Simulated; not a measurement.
Starting geometry of a relaxation of a model of amorphous Zr20O42 on rock-salt TiN (001), as a machine-learned potential (CHGNet) left it. It is a model cell: composition and starting density were chosen by hand.

```yaml
crystal:
  lattice:
    - [9.00904, 0.00000, 0.00000]
    - [0.00000, 9.00904, 0.00000]
    - [0.00000, 0.00000, 18.84013]
  atoms:
    - { symbol: N, position: [0.17067, 0.17131, 0.01432] }
    - { symbol: N, position: [0.17546, 0.50170, 0.02217] }
    - { symbol: N, position: [0.17339, 0.83384, 0.02174] }
    - { symbol: N, position: [0.50276, 0.16809, 0.01974] }
    - { symbol: N, position: [0.50457, 0.50143, 0.02009] }
    - { symbol: N, position: [0.50269, 0.84238, 0.01391] }
    - { symbol: N, position: [0.83559, 0.17381, 0.02038] }
    - { symbol: N, position: [0.83331, 0.50152, 0.02163] }
    - { symbol: N, position: [0.84418, 0.83860, 0.01665] }
    - { symbol: N, position: [0.00496, 0.00195, 0.12985] }
    - { symbol: N, position: [0.00467, 0.33555, 0.12867] }
    - { symbol: N, position: [0.00522, 0.66645, 0.13199] }
    - { symbol: N, position: [0.33777, 0.00127, 0.12797] }
    - { symbol: N, position: [0.33866, 0.33362, 0.12827] }
    - { symbol: N, position: [0.34046, 0.66782, 0.12765] }
    - { symbol: N, position: [0.67275, 0.00076, 0.12888] }
    - { symbol: N, position: [0.67078, 0.33457, 0.12718] }
    - { symbol: N, position: [0.67215, 0.66925, 0.12858] }
    - { symbol: N, position: [0.17247, 0.16676, 0.24030] }
    - { symbol: N, position: [0.17365, 0.49880, 0.24495] }
    - { symbol: N, position: [0.17159, 0.83113, 0.24454] }
    - { symbol: N, position: [0.50676, 0.16436, 0.24268] }
    - { symbol: N, position: [0.50614, 0.49722, 0.24331] }
    - { symbol: N, position: [0.50738, 0.83132, 0.24263] }
    - { symbol: N, position: [0.83807, 0.16451, 0.24432] }
    - { symbol: N, position: [0.84014, 0.50014, 0.24593] }
    - { symbol: N, position: [0.84019, 0.83149, 0.24468] }
    - { symbol: N, position: [0.00583, 0.99730, 0.35356] }
    - { symbol: N, position: [0.00278, 0.33209, 0.35020] }
    - { symbol: N, position: [0.01008, 0.66686, 0.36407] }
    - { symbol: N, position: [0.33799, 0.99372, 0.34867] }
    - { symbol: N, position: [0.33971, 0.32630, 0.35845] }
    - { symbol: N, position: [0.34076, 0.66388, 0.35122] }
    - { symbol: N, position: [0.67303, 0.98958, 0.35985] }
    - { symbol: N, position: [0.67537, 0.32943, 0.35169] }
    - { symbol: N, position: [0.67348, 0.66264, 0.35362] }
    - { symbol: Ti, position: [0.00884, 0.00689, 0.02109] }
    - { symbol: Ti, position: [0.99712, 0.34141, 0.01438] }
    - { symbol: Ti, position: [0.01298, 0.66268, 0.01890] }
    - { symbol: Ti, position: [0.33249, 0.00490, 0.02253] }
    - { symbol: Ti, position: [0.33481, 0.33398, 0.01407] }
    - { symbol: Ti, position: [0.33797, 0.66303, 0.01707] }
    - { symbol: Ti, position: [0.67609, 0.01379, 0.02034] }
    - { symbol: Ti, position: [0.65934, 0.33714, 0.00880] }
    - { symbol: Ti, position: [0.67593, 0.66436, 0.01666] }
    - { symbol: Ti, position: [0.17097, 0.17112, 0.12939] }
    - { symbol: Ti, position: [0.17316, 0.49954, 0.13148] }
    - { symbol: Ti, position: [0.17156, 0.83191, 0.13114] }
    - { symbol: Ti, position: [0.50570, 0.16982, 0.13005] }
    - { symbol: Ti, position: [0.50620, 0.49962, 0.12975] }
    - { symbol: Ti, position: [0.50680, 0.83405, 0.12802] }
    - { symbol: Ti, position: [0.83713, 0.17065, 0.13024] }
    - { symbol: Ti, position: [0.83753, 0.49997, 0.13077] }
    - { symbol: Ti, position: [0.83952, 0.83336, 0.12981] }
    - { symbol: Ti, position: [0.00472, 0.99928, 0.24141] }
    - { symbol: Ti, position: [0.00485, 0.33428, 0.24191] }
    - { symbol: Ti, position: [0.00629, 0.66384, 0.24528] }
    - { symbol: Ti, position: [0.33986, 0.99839, 0.24006] }
    - { symbol: Ti, position: [0.34008, 0.33228, 0.24290] }
    - { symbol: Ti, position: [0.34023, 0.66422, 0.24113] }
    - { symbol: Ti, position: [0.67259, 0.99730, 0.24339] }
    - { symbol: Ti, position: [0.67327, 0.33288, 0.24209] }
    - { symbol: Ti, position: [0.67421, 0.66419, 0.24236] }
    - { symbol: Ti, position: [0.16941, 0.16244, 0.35029] }
    - { symbol: Ti, position: [0.17675, 0.49532, 0.35688] }
    - { symbol: Ti, position: [0.17759, 0.83665, 0.35251] }
    - { symbol: Ti, position: [0.50494, 0.15994, 0.35318] }
    - { symbol: Ti, position: [0.51021, 0.49524, 0.35510] }
    - { symbol: Ti, position: [0.50139, 0.82029, 0.35161] }
    - { symbol: Ti, position: [0.84026, 0.16968, 0.35351] }
    - { symbol: Ti, position: [0.83897, 0.49351, 0.36064] }
    - { symbol: Ti, position: [0.84501, 0.82883, 0.35337] }
    - { symbol: Zr, position: [0.35995, 0.92595, 0.56272] }
    - { symbol: Zr, position: [0.72054, 0.51692, 0.70227] }
    - { symbol: Zr, position: [0.29998, 0.92219, 0.76713] }
    - { symbol: Zr, position: [0.78617, 0.33875, 0.55029] }
    - { symbol: Zr, position: [0.49836, 0.60409, 0.54494] }
    - { symbol: Zr, position: [0.50561, 0.85465, 0.89752] }
    - { symbol: Zr, position: [0.66436, 0.97610, 0.47785] }
    - { symbol: Zr, position: [0.02346, 0.04318, 0.51445] }
    - { symbol: Zr, position: [0.98897, 0.51955, 0.82526] }
    - { symbol: Zr, position: [0.63028, 0.95349, 0.69664] }
    - { symbol: Zr, position: [0.72614, 0.22912, 0.82823] }
    - { symbol: Zr, position: [0.00317, 0.18526, 0.68462] }
    - { symbol: Zr, position: [0.42015, 0.25746, 0.65896] }
    - { symbol: Zr, position: [0.13203, 0.17879, 0.86908] }
    - { symbol: Zr, position: [0.02954, 0.65609, 0.48874] }
    - { symbol: Zr, position: [0.20359, 0.55316, 0.67077] }
    - { symbol: Zr, position: [0.33707, 0.30295, 0.48747] }
    - { symbol: Zr, position: [0.95868, 0.80089, 0.68809] }
    - { symbol: Zr, position: [0.86632, 0.83958, 0.89334] }
    - { symbol: Zr, position: [0.41593, 0.46901, 0.84193] }
    - { symbol: O, position: [0.87328, 0.85705, 0.48208] }
    - { symbol: O, position: [0.04911, 0.97862, 0.62341] }
    - { symbol: O, position: [0.68896, 0.54506, 0.58867] }
    - { symbol: O, position: [0.48988, 0.45815, 0.72641] }
    - { symbol: O, position: [0.17929, 0.76313, 0.72457] }
    - { symbol: O, position: [0.38262, 0.65570, 0.89671] }
    - { symbol: O, position: [0.05219, 0.65958, 0.59786] }
    - { symbol: O, position: [0.18811, 0.50139, 0.46635] }
    - { symbol: O, position: [0.69048, 0.01783, 0.88895] }
    - { symbol: O, position: [0.75945, 0.46849, 0.80580] }
    - { symbol: O, position: [0.84434, 0.01270, 0.71679] }
    - { symbol: O, position: [0.57717, 0.27063, 0.58327] }
    - { symbol: O, position: [0.49183, 0.13116, 0.45943] }
    - { symbol: O, position: [0.00601, 0.65779, 0.91427] }
    - { symbol: O, position: [0.92337, 0.76262, 0.79737] }
    - { symbol: O, position: [0.31754, 0.99061, 0.87391] }
    - { symbol: O, position: [0.68069, 0.70743, 0.91099] }
    - { symbol: O, position: [0.98869, 0.23896, 0.57435] }
    - { symbol: O, position: [0.58707, 0.16968, 0.74792] }
    - { symbol: O, position: [0.36325, 0.72527, 0.61579] }
    - { symbol: O, position: [0.19588, 0.32171, 0.68101] }
    - { symbol: O, position: [0.86637, 0.49611, 0.47504] }
    - { symbol: O, position: [0.81583, 0.15213, 0.47648] }
    - { symbol: O, position: [0.21205, 0.50305, 0.79160] }
    - { symbol: O, position: [0.48954, 0.80443, 0.48291] }
    - { symbol: O, position: [0.94977, 0.26113, 0.79326] }
    - { symbol: O, position: [0.30230, 0.14817, 0.57068] }
    - { symbol: O, position: [0.00396, 0.35586, 0.91035] }
    - { symbol: O, position: [0.52004, 0.85164, 0.78172] }
    - { symbol: O, position: [0.34674, 0.44657, 0.58688] }
    - { symbol: O, position: [0.17953, 0.86763, 0.49511] }
    - { symbol: O, position: [0.97141, 0.55290, 0.71174] }
    - { symbol: O, position: [0.60100, 0.33724, 0.89837] }
    - { symbol: O, position: [0.15363, 0.08903, 0.76527] }
    - { symbol: O, position: [0.15694, 0.17500, 0.45396] }
    - { symbol: O, position: [0.30785, 0.31558, 0.89837] }
    - { symbol: O, position: [0.73216, 0.74550, 0.68486] }
    - { symbol: O, position: [0.60283, 0.95385, 0.58636] }
    - { symbol: O, position: [0.00725, 0.01527, 0.91014] }
    - { symbol: O, position: [0.50384, 0.46601, 0.46190] }
    - { symbol: O, position: [0.39568, 0.01606, 0.67676] }
    - { symbol: O, position: [0.81330, 0.32550, 0.66437] }
```

These are PBE, scalar-relativistic without spin-orbit coupling (plane waves to 420 eV, PAW) values and carry that method's errors. Sampling: a 2×2×1 Γ-centred mesh; Fermi-Dirac width 0.1 eV; no spin polarisation. The cell may change along c alone.

Neighbours within N-N 1.70 Å, N-Ti 2.40 Å, N-Zr 2.71 Å, N-O 1.64 Å, Ti-Ti 3.12 Å, Ti-Zr 3.27 Å, Ti-O 2.49 Å, Zr-Zr 3.41 Å, Zr-O 2.66 Å, O-O 1.58 Å count as bonded. Two cations that share two anions don't count as bonded, nor two that share one unless they lie closer than Ti-Ti 3.04 Å, Ti-Zr 3.18 Å, Zr-Zr 3.32 Å.

Problem. What does the relaxation do?

Solution. The energy falls by 9 meV/atom in 17 steps, and the largest force component goes from 0.57 to 0.015 eV/Å. Self-consistency was reached. The volume changes by -1.6 %, to 1504.5 Å³ (the energy change holds a step of up to some meV/atom where a fresh plane-wave basis is taken at the new cell). Stress components of up to 2.3 GPa stay. Mean coordination at one set of cut-offs (metal atoms count anions alone where O, N, F or Cl are present; crystal and film together): N 5.64 to 5.67, Ti 5.94 to 5.97, Zr 6.10 to 6.15, O 3.17 to 3.19.

Problem. Which 6 atoms move most, and how (Å, apart from the cell's own change and a common shift)?

Solution. 
```
atom     dx     dy     dz
----  -----  -----  -----
O107  -0.06   0.98  -0.21
O103   0.09   0.05  -0.93
O94    0.53  -0.11  -0.24
O104   0.33  -0.33   0.31
O134   0.40   0.25  -0.03
O124  -0.01   0.30   0.26
```
